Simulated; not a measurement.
Base system: SiC in the zinc blende structure (space group F-43m, No. 216; a = 4.380 Å). Axes: x, y, z lie along the cube axes.

Level of theory: PBE, PAW, 420 eV (no SOC), earlier PAW set.

Before the change:

The band gap is 1.37 eV and the valence-band top at Γ is 0.00, 0.00, 0.00 eV.

The change: the cell is compressed by 2.39 % along z with no lateral relaxation; the atoms relax in the strained cell.

Problem. What does the calculation give for the band gap after the change?

Solution. The band gap shrinks by 0.27 eV to 1.10 eV.

Problem. What does the calculation give for the energy relative to the base after the change?

Solution. The energy increases by 7.2 meV/atom.

Problem. Predict the new stress.

Solution. The stress (xx, yy, zz, yz, xz, xy; compression positive) amounts to (3.39, 3.39, 9.28, 0.00, 0.00, 0.00) GPa.

Problem. Estimate the effect on the valence-band top at Γ.

Solution. The valence-band top at Γ (three highest levels, from the VBM) goes from 0.00, 0.00, 0.00 eV to 0.00, -0.16, -0.16 eV.

Whether these cells are dynamically stable was not tested.
